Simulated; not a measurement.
Input:

```yaml
crystal:
  lattice:
    - [-0.01712, 1.97968, 2.04337]
    - [1.97157, -0.00581, 2.03205]
    - [1.95225, 1.94904, 0.01352]
  atoms:
    - { symbol: H, position: [0.00000, 0.00000, 0.00000] }
    - { symbol: Li, position: [0.50000, 0.50000, 0.50000] }
```

No spin polarisation.

The values are results of r2SCAN, PAW, 500 eV (spin-orbit coupling left out), not measurements. k-mesh 14×14×14 (Γ-centred); smearing 0.05 eV (Fermi–Dirac).

**Question.** Predict the electron mass, stress and band gap.

**Answer.** Electron mass: 0.13 mₑ along k, 0.98 mₑ across (at X)
Stress (xx, yy, zz, yz, xz, xy; compression positive): (1.52, 1.66, -0.73, -0.64, -0.03, 1.03) GPa
Band gap: 3.24 eV

The cells carry an imposed strain or load. Effective masses come from finite differences of ±0.01 Å⁻¹. Along k means along the line from Γ to the band edge. Whether these cells are dynamically stable was not tested. The cell was made from LiH in the rock salt structure (space group Fm-3m, No. 225) by this change: strain tensor (xx, yy, zz, yz, xz, xy) = (−1.61, −1.77, +1.41, +0.62, +0.06, −0.91) %.
